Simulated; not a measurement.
```yaml
crystal:
  lattice:
    - [4.06417, 0.00000, 0.00000]
    - [0.00000, 5.74176, 0.00000]
    - [0.00000, 0.00000, 28.26414]
  atoms:
    - { symbol: Ga, position: [0.00000, 0.98898, 0.00300] }
    - { symbol: As, position: [0.50000, 0.23215, 0.99927] }
    - { symbol: Ga, position: [0.50000, 0.46793, 0.07220] }
    - { symbol: As, position: [0.00000, 0.71905, 0.07180] }
    - { symbol: Ga, position: [0.00000, 0.97146, 0.14376] }
    - { symbol: As, position: [0.50000, 0.22137, 0.14426] }
    - { symbol: Ga, position: [0.50000, 0.47145, 0.21588] }
    - { symbol: As, position: [0.00000, 0.72139, 0.21588] }
    - { symbol: Ga, position: [0.00000, 0.97146, 0.28800] }
    - { symbol: As, position: [0.50000, 0.22137, 0.28750] }
    - { symbol: Ga, position: [0.50000, 0.46793, 0.35956] }
    - { symbol: As, position: [0.00000, 0.71905, 0.35996] }
    - { symbol: Ga, position: [0.00000, 0.98898, 0.42877] }
    - { symbol: As, position: [0.50000, 0.23215, 0.43250] }
    - { symbol: Mg, position: [0.50000, 0.52110, 0.50392] }
    - { symbol: S, position: [0.00000, 0.77065, 0.50262] }
    - { symbol: Mg, position: [0.00000, 0.02948, 0.57360] }
    - { symbol: S, position: [0.50000, 0.27443, 0.57536] }
    - { symbol: Mg, position: [0.50000, 0.52905, 0.64550] }
    - { symbol: S, position: [0.00000, 0.77624, 0.64469] }
    - { symbol: Mg, position: [0.00000, 0.02817, 0.71588] }
    - { symbol: S, position: [0.50000, 0.27522, 0.71588] }
    - { symbol: Mg, position: [0.50000, 0.52905, 0.78627] }
    - { symbol: S, position: [0.00000, 0.77624, 0.78707] }
    - { symbol: Mg, position: [0.00000, 0.02948, 0.85816] }
    - { symbol: S, position: [0.50000, 0.27443, 0.85640] }
    - { symbol: Mg, position: [0.50000, 0.52110, 0.92784] }
    - { symbol: S, position: [0.00000, 0.77065, 0.92915] }
```

Values marked by level come from PBE (plane waves to 420 eV, PAW); HSE06 (plane waves to 420 eV, PAW); HSE06 with spin-orbit coupling (plane waves to 420 eV, PAW). Geometries and values that name no level are of the first. Values not marked SOC have no spin–orbit coupling; PBE gaps are too small against experiment. Its k-point mesh 8×6×1, Fermi–Dirac width 0.01 eV. HSE06 ran on meshes of its own (4×3×1, 5×4×5); its edges and gaps are taken over the mesh and over extra points off it, mostly where PBE has its edges.

This cell holds two materials in layers. Name them, and give its gap and band alignment.

A (110) superlattice of 7 layers of GaAs and 7 of MgS (both in the zinc blende type), in-plane lattice that of GaAs; the cell holds Ga7As7Mg7S7 (MgS held in this type, which need not be the stable form); the substrate's cell, relaxed on its own mesh, departs from cubic by 0.1 %. Offsets are the edge of MgS less that of GaAs.
strain of bulk MgS held on this lattice, in plane and along the normal: +0.87 and +0.77 %, then -0.69 %
PBE gap of the superlattice over the mesh and listed points off it: 0.64 eV
HSE06 gap of the superlattice over the mesh and listed points off it: 1.43 eV
HSE06+SOC gap of the superlattice over the mesh and listed points off it: 1.38 eV
valence offset, MgS less GaAs (PBE): -2.09 eV
valence offset, MgS less GaAs (HSE06 edges on the PBE line-up): -2.43 eV
